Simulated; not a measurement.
Starting structure for the (210) surface of bcc Mo in its 1x1 cell, outermost plane spacing 0.71 Å in the ideal cut.

```xyz
15
Lattice="3.1608 0.0000 0.0000 0.0000 7.0678 0.0000 0.0000 0.0000 26.0000" Properties=species:S:1:pos:R:3 pbc="T T T"
Mo     1.5804     2.1203     8.0525
Mo     0.0000     4.2407     8.7593
Mo     1.5804     6.3610     9.4661
Mo     0.0000     1.4136    10.1729
Mo     1.5804     3.5339    10.8797
Mo     0.0000     5.6542    11.5864
Mo     1.5804     0.7068    12.2932
Mo     0.0000     2.8271    13.0000
Mo     1.5804     4.9475    13.7068
Mo     0.0000     0.0000    14.4136
Mo     1.5804     2.1203    15.1203
Mo     0.0000     4.2407    15.8271
Mo     1.5804     6.3610    16.5339
Mo     0.0000     1.4136    17.2407
Mo     1.5804     3.5339    17.9475
```

The numbers are results of PBE (plane waves to 420 eV, PAW), not measurements.

Model: 15-atom slab, 9.9 Å thick at the start (thin: gaps and levels are the slab's own), 12x6x1 mesh, Fermi-Dirac 0.1 eV, dipole correction, all atoms relaxed; symmetry of the start imposed; no spin, no spin-orbit, no U.

Problem. Which atoms move most when this structure relaxes, how far, and what energy is gained?

Solution. the energy falls by 0.63 eV. Moves over a fifth of the largest (Å, atoms counted from 1):

```csv
atom,Δx,Δy,Δz
Mo1,0.00,0.09,0.21
Mo15,0.00,-0.09,-0.21
Mo2,0.00,-0.05,0.09
Mo14,0.00,0.05,-0.09
```

Path of the relaxation:

```
step  E − E_final (eV)  largest force component (eV/Å)
----  ----------------  ------------------------------
1                0.630                           1.839
2                0.067                           0.730
3                0.044                           0.234
4                0.002                           0.068
5                0.000                           0.027
6                0.000                           0.016
```
